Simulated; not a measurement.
Consider a (110) superlattice of 9 layers of GaSb and 1 of CuI (both in the zinc blende type), in-plane lattice that of InP; the cell holds Ga9Sb9Cu1I1.

Computed with PBE (plane waves to 420 eV, PAW). Spin–orbit coupling is left out; with elements this heavy it can move edges by tenths of an eV. Its k-point mesh 7×5×2, Fermi–Dirac width 0.01 eV.

Problem. Predict its period and gap.

Solution. period: 22.70 Å
in-plane lattice vector: 4.215 Å
strain of bulk GaSb held on this lattice, in plane and along the normal: -4.09 and -4.17 %, then +2.89 %
strain of bulk CuI held on this lattice, in plane and along the normal: -1.96 and -2.04 %, then +1.73 %
PBE gap of the superlattice over the mesh and listed points off it: closed, bands overlapping by 0.3 eV, a closing that PBE's small gaps can cause
